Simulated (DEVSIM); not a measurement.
System: Au/ZrO2/n-Si capacitor, at 250 K.

| layer (left to right) | material | thickness (nm) | Nd (cm⁻³) |
|---|---|---|---|
| 1 | ZrO2 | 14.0 | - |
| 2 | Si | 1400 | 1.8e17 |

Metal gate on the left, work function 5.1 eV. Fixed charge at the semiconductor interface 0 cm⁻² (in units of +e); no interface traps.

Constants are typed, rounded textbook-type inputs, not results; the design itself was drawn at random and stands for no fabricated device. Values at 300 K; Nc and Nv go as T^1.5, mobilities as T to minus their exponent, the gap by Varshni's rule with the affinity fixed.

```
parameter         ZrO2        Si
----------------  ----  --------
gap (eV)           5.7     1.124
affinity (eV)      2.6      4.05
permittivity        25      11.7
Nc (cm⁻³)            -   2.86e19
Nv (cm⁻³)            -    3.1e19
Varshni α (eV/K)     -  0.000473
Varshni β (K)        -       636
```

Model (solved in DEVSIM): 1D Poisson equation in equilibrium, Boltzmann statistics, complete ionisation; no quantum confinement or tunnelling. Metal contacts follow the ideal Schottky-Mott rule: no Fermi-level pinning, no interface dipoles.

Base results: flat-band voltage (V) 0.95; capacitance of the dielectric stack (μF/cm²) 1.58; threshold voltage (band bending 2φF) (V) -0.13; minimum of the low-frequency capacitance (μF/cm²) 0.127.

**Question.** What follows from this one change: substrate doping 1.8e+17 → 1.8e+16 cm^-3?

**Answer.** flat-band voltage 0.95 → 0.90 V; capacitance of the dielectric stack little changed (1.58 μF/cm²); threshold voltage (band bending 2φF) -0.13 → 0.02 V; minimum of the low-frequency capacitance 0.127 → 0.0452 μF/cm².

**Question.** What follows from this one change: interface trap density 0 → 1e+12 cm^-2 eV^-1?

**Answer.** flat-band voltage 0.95 → 0.99 V; capacitance of the dielectric stack little changed (1.58 μF/cm²); threshold voltage (band bending 2φF) -0.13 → -0.18 V; minimum of the low-frequency capacitance 0.127 → 0.252 μF/cm².

**Question.** What follows from this one change: ZrO2 thickness 0.014 → 0.012 μm?

**Answer.** flat-band voltage little changed (0.95 V); capacitance of the dielectric stack 1.58 → 1.84 μF/cm²; threshold voltage (band bending 2φF) -0.13 → -0.11 V; minimum of the low-frequency capacitance little changed (0.128 μF/cm²).

**Question.** What follows from this one change: temperature 250 → 450 K?

**Answer.** flat-band voltage 0.95 → 0.83 V; capacitance of the dielectric stack little changed (1.58 μF/cm²); threshold voltage (band bending 2φF) -0.13 → 0.07 V; minimum of the low-frequency capacitance 0.127 → 0.165 μF/cm².
